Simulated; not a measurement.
Levels about the gap of amorphous In$_{28}$O$_{42}$ (70 atoms in a cell of 1042 Å³, 6.20 g/cm³; zone centre alone, so wide bands show as single levels with stretches between that a denser mesh fills), at the geometry that PBE relaxed, where it gives -2.2 GPa on a denser mesh. The participation number counts the atoms over which a state spreads; weights are charges in smoothed Voronoi cells. The levels come from a single point, so bond lengths are those of that geometry. Method of the levels: PBE, scalar-relativistic without spin-orbit coupling. Sampling: the zone centre alone; Fermi-Dirac width 0.02 eV; no spin polarisation. At PBE the levels at the filled edge of the gap are localised (band-tail or defect states).

The cell was made by melting and quenching with the CHGNet potential and then relaxed with DFT. O atoms were pushed apart under 1.9 Å during the dynamics, to hinder bonds among them. The hot cell started wider than the set density and was brought back towards it in steps. It is the lowest in DFT energy of 2 quenches. It is a model cell: composition and starting density were chosen by hand, and all elements were melted together. No dispersion term was used. Its density started from a set value of 6.20 and ended at 6.20 g/cm³. Cooling (nominally 350 K/ps over its main leg) ran many orders faster than in experiment, which tends to leave more defects and strain. Values belong to this one cell and scatter from quench to quench. The volume was held where the preparation left it and the shape relaxed, at a PBE pressure of -2.2 GPa (tension). Stress components on the final sampling reach 2.3 GPa.

| E - E(highest filled), eV | filling | participation number | largest on | weight O | weight In |
|---|---|---|---|---|---|
| -0.21 | filled | 18.3 | O, 3 neighbours | 0.94 | 0.06 |
| -0.16 | filled | 17.0 | O, 3 neighbours | 0.95 | 0.05 |
| -0.13 | filled | 17.6 | O, 3 neighbours | 0.94 | 0.06 |
| -0.12 | filled | 13.7 | O, 3 neighbours | 0.95 | 0.05 |
| -0.07 | filled | 15.2 | O, 3 neighbours | 0.96 | 0.04 |
| -0.01 | filled | 8.1 | O, 3 neighbours | 0.96 | 0.04 |
| 0.00 | filled | 5.5 | O, 3 neighbours | 0.95 | 0.05 |
| 0.42 | empty | 66.1 | In, 4 neighbours | 0.56 | 0.44 |
| 3.00 | empty | 27.6 | In, 4 neighbours | 0.60 | 0.40 |
| 3.23 | empty | 46.0 | In, 5 neighbours | 0.62 | 0.38 |
| 3.34 | empty | 40.8 | In, 6 neighbours | 0.61 | 0.39 |
| 3.46 | empty | 40.5 | In, 4 neighbours | 0.61 | 0.39 |
| 3.57 | empty | 44.6 | In, 5 neighbours | 0.62 | 0.38 |
| 3.71 | empty | 51.8 | In, 6 neighbours | 0.62 | 0.38 |

Most localised among these is the filled level at +0.00 eV, on a O atom, which has 3 neighbours (In 2.09 Å, In 2.11 Å, In 2.14 Å).
